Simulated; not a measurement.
Cell and atoms of amorphous carbon (C₂₀₀):

```xyz
200
Lattice="11.4782 0.1263 -0.1093 0.1265 11.8754 -0.0249 -0.1094 -0.0249 11.9018" Properties=species:S:1:pos:R:3 pbc="T T T"
C      2.6416     2.3905     6.6498
C      2.1697     5.1075     5.0384
C      8.3727     1.7008     1.4677
C      6.0000     0.2704     4.9084
C     10.3275     8.2360     4.3807
C      7.1115     2.2053     1.6522
C      6.0938     2.0580     0.6200
C      5.8141     1.2988     9.2971
C     11.2409    10.2816     8.7229
C      0.8872     6.7455    11.8569
C      2.2280     6.9536     3.4675
C      8.2345     7.3557     3.0485
C      4.6034     9.4135     0.7114
C      5.6284     5.2862     9.2660
C      5.0016     8.6004     1.8730
C      6.7339    10.6494     4.7609
C     10.8013    11.2023     5.2441
C      0.2951     4.2315     4.3770
C      6.8802     4.2716     4.4914
C      9.0465     2.5145     7.6644
C     11.2238     5.4056     3.6104
C      5.5341     9.1367     3.1644
C      3.5283    11.1023     7.3129
C      9.6069     3.2696     9.9875
C      6.3825     7.5221     7.7645
C     10.8992     9.7199     0.9756
C      9.8085     9.1559     0.1544
C     10.5308     1.0396     9.3060
C      9.9524     5.6842    11.2754
C      5.9372     4.1404    11.3283
C      6.3106     0.5782     6.3259
C     10.4132     7.8413     5.7008
C      4.5813    10.7795     0.6818
C      5.3885     8.6059    10.4263
C      7.4096     8.4916     7.8456
C      3.4430    10.3554     8.5181
C      8.7515     6.7922    11.0125
C     10.8372     5.2775    10.1827
C      5.5022    10.0410    10.0369
C      0.9019     0.7909     2.3103
C      6.7255     9.5808     5.8005
C      9.0258    10.1250     6.9338
C      6.3402     4.1462     6.8449
C     11.0985     3.5632     5.1571
C      5.3073     6.1617     6.0376
C      7.9896     6.5651     0.2913
C      5.3781     3.0724    -0.0039
C      0.3646     2.4252     5.9392
C      1.5386    10.4066     4.3745
C      8.8161     0.5049     6.3736
C      4.0819     0.4690     7.5567
C      9.4344     8.8915     9.0480
C      1.4760     3.6748     8.4629
C     10.8871     6.5874     1.4977
C      4.9906     4.0893     3.0317
C      5.1751     2.5866     3.1658
C      7.5760     0.9999     6.7751
C      4.5445     0.5083     4.5559
C     11.1791    11.6459    11.0322
C      4.4878     5.2219     8.1590
C      1.7062     2.3189     5.5407
C      5.9942     6.3280     2.3987
C      7.1570     3.8776    10.5280
C      9.3121     3.9420     7.3283
C      7.6544     2.2035     7.4482
C      9.4445     2.1595     4.9694
C      0.1377    11.8148     6.3272
C      6.4308     3.8534     9.2186
C     10.5115     6.8868     6.4865
C      8.2089     8.2746     8.9634
C      9.2589     1.9860     9.1025
C     10.9756    11.4354     9.6702
C      2.0847     0.6990     3.1350
C      5.3545     5.0650     6.9461
C      6.0661    11.5122     2.6517
C      5.2862     5.8678     4.6968
C      5.5202     6.8345     3.7537
C      8.4665     3.8792    10.8421
C      1.2750     2.8118     0.9974
C      1.5227     2.3625    11.5354
C     11.4694    10.4704     4.2742
C      2.6606     8.2561     3.1767
C      8.4555     9.9302     3.2391
C      5.5522    11.6199     1.3727
C      4.9821     5.1705     2.0599
C      3.5462    11.5638     4.8610
C      8.2205     0.2322     3.5547
C      8.7013     9.9503     0.1504
C      1.3770     6.6691    10.5201
C      3.5277     8.1780     2.0088
C     10.8166     9.0095     2.1941
C      3.2923     4.0965     0.6796
C      2.8684     1.8555     3.4474
C      2.2953     4.9399     6.3856
C      7.7788     4.8524     3.6127
C      4.2414     1.6688     3.8035
C      2.9245     2.0488    11.3562
C      5.4492     0.2603     7.2742
C      9.2861     4.5463     0.1869
C      2.1530     9.0521     4.1791
C      6.2370     6.7400     9.0579
C     10.2769     3.4023     0.5152
C      9.9412     5.8097     3.8029
C      5.9268     0.6540     0.3893
C      7.4048     9.6398    11.3088
C     10.3778     7.6082     2.2122
C      6.6633     3.1952     7.8728
C      3.5766     1.7956     7.4120
C      8.2735     5.5300     1.1203
C     11.4746    11.0095     0.5068
C     10.2728     4.7385     7.9173
C      9.2888    11.0735     5.6994
C      1.7105     4.1616     3.9374
C      5.5685     2.6345     8.7774
C      9.6157     3.6780     4.9616
C      5.9977    10.3709     3.4670
C     10.4540     8.4998    10.0148
C      2.1487     2.8208     4.2264
C      9.7017     7.2117     3.4557
C      9.9437     7.8570    11.2931
C      2.2799     6.3158     7.0968
C      0.5992     2.6024    10.5957
C     10.9946     6.7673     0.0755
C      6.4336     2.0584     2.9345
C      8.7353    11.1947     1.0078
C      2.2216     7.3073     5.9137
C     10.6425     2.7310    11.0645
C      3.7092     3.9697     8.0798
C      5.9795     7.4817     1.4396
C      6.7112     0.7034     3.5249
C      3.7863     3.0420    11.8110
C      2.0653     3.8889     1.3575
C     11.0505     5.9238     7.3232
C     10.8964     9.2904     3.6462
C      0.5713    11.6627     1.5493
C      2.4750     3.7696     7.2689
C      7.7073     9.4729     6.8526
C      4.9980     7.5815     9.4478
C      5.7642     7.4009     6.4999
C      6.8227     8.2710    11.0330
C      9.1546     1.4730     3.7541
C      6.5529    10.5862    10.8268
C      1.7151     6.2010     2.3618
C      4.3968     8.4955    11.4893
C     10.2943     4.3938     9.2761
C      7.5982     7.3787     9.9721
C      6.4395     0.1140    11.1747
C      3.8781     7.2428    11.7510
C      6.8911     7.4845     0.4008
C      5.5686     8.1546     4.1794
C      3.1332     7.3572     0.9881
C      3.4591     6.3596     8.0997
C      3.7145    11.4853    11.6628
C      0.9567     5.8663     7.7177
C      9.7259     1.6515     6.4570
C      9.1141     4.7386     4.0235
C      0.1623     8.9906     9.7556
C      1.6160     8.8297     9.7064
C      0.6320     5.6225     9.9493
C      0.0621     1.5591     8.4662
C      5.4833     4.5182     4.2440
C      9.8712     9.8405     8.0594
C      2.1761     6.4956     4.7601
C      0.3502     2.1054     1.8903
C      5.2206     5.2176    10.7213
C      2.0248     8.6385     5.5449
C     11.2205     1.4708     6.7942
C      8.2468     1.3143    10.0295
C      0.3141     5.6092     2.4592
C      4.6716    10.7357     9.2160
C      2.4478    11.5110     3.9562
C      5.9163     8.4484     5.5465
C      7.5388     5.8990     2.5514
C      9.4035     2.0100     2.4618
C      7.9939     8.6540     3.0048
C      2.1517     9.8483     8.8184
C      8.6400     0.6074     0.4971
C      7.3555     4.1326     5.8188
C      4.3848     5.9140    11.5704
C      8.9961     0.9264    11.0912
C      1.8621     6.7856     1.0260
C      8.6922     4.1513     6.0896
C      1.2016     4.9537     8.8147
C      5.0112     0.2044     8.7159
C      3.1821    10.8301     6.0228
C      0.8383     2.5072     9.1015
C     10.4355     1.1870    10.8780
C      1.0634    10.9065     6.8430
C      4.2230     5.1759     0.9345
C      1.6295     4.7212     2.4649
C      8.2687    10.8730     4.4719
C      8.5798    11.0719     2.3946
C      3.6170     7.2787     9.1268
C      4.2490     2.7727     8.2528
C     10.5081     2.6583     1.7550
C      1.0622    10.4302     8.1412
C      6.8772     1.0060    10.1018
C      2.3134     7.6401     9.8808
C      1.8924    10.1161     5.8724
C      3.2461     0.7196    11.2767
```

Computed with PBE, scalar-relativistic without spin-orbit coupling (plane waves to 420 eV, PAW). In the spin-polarised cell the level spacing at the Fermi energy can part levels of unlike spin.

The cell was made by melting and quenching with the CHGNet potential and then relaxed with DFT. The hot cell started wider than the set density and was brought back towards it in steps. It is the lowest in DFT energy of 4 quenches. It is a model cell: composition and starting density were chosen by hand, and all elements were melted together. No dispersion term was used. Its density started from a set value of 3.17 and ended at 2.46 g/cm³. The simulated quench (nominally 1600 K/ps over its main leg) is rapid and tends to freeze in more defects than a deposited or slowly cooled glass has. A cell of this size samples the disorder only roughly. The volume was held where the preparation left it and the shape relaxed, at a PBE pressure of 7.6 GPa. Stress components on the final sampling reach 7.6 GPa. On a 2×2×2 Γ-centred mesh force components of up to 0.16 eV/Å stay, since the relaxation ran on one k-point at (1/4, 1/4, 1/4).

Neighbours within C-C 1.80 Å count as bonded.

Problem. Give the coordination numbers, mean bond lengths and angles.

Solution. 
```yaml
Mean coordination of C: 3.19 (6 with 2, 150 with 3, 44 with 4)
Mean C-C bond: 1.465 Å (spread 0.080 Å, 319 counted)
Bond angle at C: mean 115.7°, spread 13.3°
```
